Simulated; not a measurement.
The reference is Cu in the fcc (Cu type) structure (space group Fm-3m, No. 225; relaxed with 0.1 eV smearing).

```yaml
crystal:
  lattice:
    - [0.00000, 1.81494, 1.81494]
    - [1.81494, 0.00000, 1.81494]
    - [1.81494, 1.81494, 0.00000]
  atoms:
    - { symbol: Cu, position: [0.00000, 0.00000, 0.00000] }
```

Cartesian axes are those of the cell as printed.

Calculations: PBE (PAW, no spin-orbit coupling).

Now apply this change: a pure shear with ε_xy = ε_yx = 0.0200; the atoms relax in the strained cell.

Question: Predict the stress tensor and what it implies for the stiffness.

Answer: Stress of the strained cell less that of the base (GPa, compression positive):
```
    0.4    -3.2     0.0
   -3.2     0.4     0.0
    0.0     0.0     0.0
```

Then −Δσ/γ with γ = 2ε = 0.0400 gives secant stiffness values (nonlinear terms included at this strain): C66 ≈ 79 GPa.

As a check, the harmonic strain energy −½ V₀ Δσ:ε is 4.7 meV/atom; the computed energy rise is 4.7 meV/atom.

Stability against distortions was not tested. The final runs are not spin-polarised.
